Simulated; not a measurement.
# ScCuO2: pressure series

Base system: ScCuO2 (space group P6_3/mmc, No. 194; a = 3.2029 Å, c = 11.2843 Å).

Cell and atoms are relaxed at each pressure.

The values are results of PBEsol (PAW; 420 eV plane waves; scalar-relativistic without spin-orbit coupling), not measurements.

```json
[
 {"P (GPa)": "-2.00", "V (Å³/atom)": "12.715"},
 {"P (GPa)": "-1.00", "V (Å³/atom)": "12.621"},
 {"P (GPa)": "0.90", "V (Å³/atom)": "12.452"},
 {"P (GPa)": "2.10", "V (Å³/atom)": "12.351"},
 {"P (GPa)": "4.50", "V (Å³/atom)": "12.160"},
 {"P (GPa)": "9.00", "V (Å³/atom)": "11.836"},
 {"P (GPa)": "15.00", "V (Å³/atom)": "11.459"},
 {"P (GPa)": "30.00", "V (Å³/atom)": "10.706"}
]
```

A third-order Birch–Murnaghan fit to these points gives V₀ = 12.53 Å³/atom, B₀ = 142 GPa and B₀′ = 3.8. At pressure 30 GPa the volume is 85.4 % of V₀.

Between the base and pressure 15 GPa the gap moves from 2.33 eV to 2.23 eV, a mean slope of -6.7 meV/GPa.

Load acts through the strain it causes; cell and atoms are relaxed under it. Whether these cells are dynamically stable was not tested. No other phases were tried under pressure. No Hubbard U is applied. The final runs are not spin-polarised.
